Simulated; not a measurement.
Start from InAs in the zinc blende structure (space group F-43m, No. 216; a = 6.186 Å). Axes: x, y, z lie along the cube axes.

Calculations: plane-wave PAW DFT at the PBE level (unnamed code 420 eV), spin-orbit coupling left out.

Base values:

| Quantity | Result |
|---|---|
| Volume per atom | 29.59 Å³ |

It is then changed as follows: biaxial strain +1.67 %, plane normal [111], relaxed out of plane (Cartesian); in-plane vectors clamped, the third vector and the atoms free.

Question: What does the calculation give for the valley order, energy relative to the base and volume per atom after the change?

Answer: The valley order (the lowest conduction-band minima on the path, energy above the VBM, named in the base's zone) amounts to Γ 0.03 eV; L along [111] 0.51 eV; L along [1-1-1] 0.76 eV; the energy grows by 5.1 meV/atom; the volume per atom rises by 0.715 Å³, from 29.59 Å³ to 30.31 Å³.

Whether these cells are dynamically stable was not tested. All final runs are without spin polarisation.
